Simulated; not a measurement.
The starting structures come from a database of crystals and need not be the phases stable at ambient conditions.

 Where the default PAW files enter, the runs use the earlier of the program's two default sets.

Given:

```yaml
crystal:
  lattice:
    - [4.11412, 0.00000, 0.00000]
    - [0.00000, 4.52716, 0.00000]
    - [0.00000, 0.00000, 5.08125]
  atoms:
    - { symbol: Si, position: [0.50000, 0.75000, 0.34769] }
    - { symbol: Si, position: [0.50000, 0.25000, 0.65231] }
    - { symbol: Si, position: [0.00000, 0.25000, 0.15231] }
    - { symbol: Si, position: [0.00000, 0.75000, 0.84769] }
    - { symbol: O, position: [0.73090, 0.57997, 0.61758] }
    - { symbol: O, position: [0.26910, 0.42003, 0.38242] }
    - { symbol: O, position: [0.76910, 0.07997, 0.88242] }
    - { symbol: O, position: [0.23090, 0.92003, 0.11758] }
    - { symbol: O, position: [0.23090, 0.42003, 0.88242] }
    - { symbol: O, position: [0.76910, 0.57997, 0.11758] }
    - { symbol: O, position: [0.26910, 0.92003, 0.61758] }
    - { symbol: O, position: [0.73090, 0.07997, 0.38242] }
```

Space group of this cell: Pbcn. The cell is taken as given; by r2SCAN its mean pressure is -9.8 GPa.

Method: r2SCAN (plane waves, PAW).

The current runs along the normal of the first two printed vectors; no spin-orbit coupling. Scaled by the factor s: the length along the current (ions clamped). Meshes 8×8×6 and 8×8 across the current in all rows.

```json
[
 {"s": "0.97", "mean pressure (GPa)": "-0.2", "slowest mid-gap decay constant κ (1/Å)": "?"},
 {"s": "1.00", "mean pressure (GPa)": "-9.8", "slowest mid-gap decay constant κ (1/Å)": "0.398"},
 {"s": "1.03", "mean pressure (GPa)": "-17.7", "slowest mid-gap decay constant κ (1/Å)": "0.374"}
]
```

Take the slope of the slowest mid-gap decay constant κ against ln s from the two given rows, extrapolate to s = 0.97, and say what the run there gives.

Slope = (0.374 − 0.398) / ln 1.03 = -0.812 1/Å. The line gives 0.398 + (-0.812) × ln 0.97 = 0.423 1/Å. The run gives 0.420 1/Å, 0.003 1/Å under the line, 11 % of the predicted step.
